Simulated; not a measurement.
**SiO2 (model structure, started from the 2H-MoS2 type, P6₃/mmc, No. 194, 6 atoms in the cell): lattice constant a by level of theory**

No measured value is used here.

```csv
level (code),value (Å)
PBE,2.624
PBEsol,?
PBE-D3(BJ),2.613
```

### Question
Fill in the missing entries.

### Answer

- PBEsol, value (Å): 2.604

The program's density-functional and Hartree–Fock values are scalar-relativistic unless marked +SOC, with PAW data made under PBE.

A model structure was made by putting elements into a prototype or built by hand; it is no filed structure, need not be a known phase, and can be a saddle point held by its symmetry.
